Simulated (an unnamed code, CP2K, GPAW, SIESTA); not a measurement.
## One structure in several programs: a sheet of PtSe2 (3 atoms in the cell)

Band-structure calculation.

```
PtSe2
1.0
    3.60789     0.00000     0.00000
   -1.80394     3.12452     0.00000
    0.00000     0.00000    16.98204
Pt Se
1 2
Direct
  0.00000   0.00000   0.50000
  0.33333   0.66667   0.58780
  0.66667   0.33333   0.41220
```

Shared settings, as the unnamed code writes them: kpoints.mp_grid.grid = 7 7 1; scf.occupations.method = gaussian; scf.occupations.width = 0.1 eV. Potentials and cutoffs stand in the table.

```
code                                                                                                                      model  gap along the path (eV)  smallest direct gap (eV)       cutoff
------  -----------------------------------------------------------------------------------------------------------------------  -----------------------  ------------------------  -----------
unnamed                                                                                                          PBE, PAW files                     0.81                      1.11       420 eV
SIESTA  GGA PBE, numerical atomic orbitals TZP, PseudoDojo PBE standard norm-conserving potentials (rewritten from UPF to PSML)                     0.87                      1.19  grid 300 Ry
CP2K                                                    PBE, GPW, DZVP-MOLOPT-SR-GTH basis, GTH-PBE potentials (GTH_POTENTIALS)                     0.86                      1.17  grid 500 Ry
GPAW                                                                               PBE, GPAW PAW datasets PBE (gpaw-data 1.0.1)                     0.78                      1.07       600 eV
```

On the unnamed code's run: spin-orbit coupling is off.

The spread over the programs that give each value: gap along the path within 0.09 eV; smallest direct gap within 0.12 eV.

SIESTA and CP2K use small atom-centred bases, whose incompleteness enters pressures, forces and empty levels differently from a plane-wave cutoff.

The starting cell was generated: these elements placed on a structure prototype, without a prior relaxation; it need not be a known phase or ordering of this composition. Its lattice was rescaled in the plane by a random factor within 2.5 % of one.

Left out of this page: Quantum ESPRESSO and Elk (not drawn, or without a comparable value); FLEUR (with a known weakness of the program).

Keys are those of the unnamed code.
